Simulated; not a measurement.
Defect migration in corundum: interstitial Na, charge state +1. These are PBE, PAW (plane waves to 420 eV) values and carry that method's errors.

Settings: 120 host sites, the relaxed PBE lattice, the Γ point alone, smearing 0.01 eV, spin-restricted, no image-charge correction. No zero-point or tunnelling terms. The charge state is imposed; whether it is stable for some Fermi level was not computed. Sites that were not tried may lie lower. The start lies 0.79 eV above the lowest site run (PBE).

Barriers: single points on a 2×2×2 k-point mesh shifted by half a step along c at the bands' geometries.

The step: several atoms move together, Na the farthest. At both ends the extra Na sits on an Al site, and the Al it displaced sits in the neighbouring octahedral void. Atoms about the jump, Cartesian Å from the middle of the jump, before and after:

```
atom     x0     y0     z0     x1     y1     z1
----  -----  -----  -----  -----  -----  -----
Na1    0.00  -1.39  -0.09   0.00   1.39   0.09
O2    -0.74   0.04  -1.31  -0.75  -0.09  -1.25
O3     0.75   0.09   1.25   0.74  -0.04   1.31
O4    -1.46   1.37   1.10  -1.61   1.46   1.31
O5    -1.66  -1.47   1.25  -1.67  -1.47   1.07
Al6    0.00  -1.39   2.12   0.04  -1.38   0.32
Al7   -0.04   1.38  -0.32   0.00   1.39  -2.12
Al8   -2.47   0.05   1.93  -2.43   0.01   1.98
Al9    0.05   1.45   2.43   0.00   1.39   2.49
Al10  -2.41   0.03  -1.98  -2.48  -0.04  -1.93
O11    1.61  -1.46  -1.31   1.46  -1.37  -1.10
O12    1.67   1.47  -1.07   1.66   1.47  -1.25
O13   -0.95   2.81  -1.09  -0.90   2.78  -1.25
Al14   0.00  -1.39  -2.49  -0.05  -1.45  -2.43
Al15  -2.40   2.79   0.22  -2.41   2.73   0.32
O16   -3.15   1.52  -1.10  -3.12   1.50  -1.10
O17   -0.82  -0.08   3.28  -0.95   0.00   3.34
O18   -0.86  -2.74  -1.31  -0.74  -2.66  -1.09
O19    0.74   2.66   1.09   0.86   2.74   1.31
O20   -3.31  -1.37  -1.07  -3.35  -1.42  -1.10
Al21  -2.37  -2.80  -0.32  -2.40  -2.78  -0.22
O22    0.90  -2.78   1.25   0.95  -2.81   1.09
O23   -4.10   0.11   1.10  -4.09   0.11   1.10
```

**Question.** Predict the transition state. Inversion through the middle of the jump swaps the two ends, so a saddle point off that symmetry has an equivalent inverted partner; give either one.

**Answer.** 
```tsv
atom	x	y	z
Na1	-0.63	0.10	0.18
O2	-0.81	-0.01	-1.65
O3	0.86	0.03	1.41
O4	-1.59	1.44	1.34
O5	-1.64	-1.47	1.21
Al6	0.07	-1.47	1.95
Al7	0.06	1.48	-1.97
Al8	-2.50	0.04	2.05
Al9	0.07	1.46	2.38
Al10	-2.51	-0.03	-2.06
O11	1.51	-1.36	-1.23
O12	1.68	1.48	-1.18
O13	-0.92	2.80	-1.19
Al14	-0.01	-1.47	-2.37
Al15	-2.30	2.73	0.27
O16	-3.10	1.49	-1.12
O17	-0.85	-0.10	3.30
O18	-0.79	-2.71	-1.22
O19	0.79	2.71	1.21
O20	-3.31	-1.40	-1.10
Al21	-2.30	-2.78	-0.27
O22	0.95	-2.84	1.17
O23	-4.10	0.10	1.12
```
It lies 2.09 eV above the start and 2.09 eV above the end. The saddle point's order was not checked.
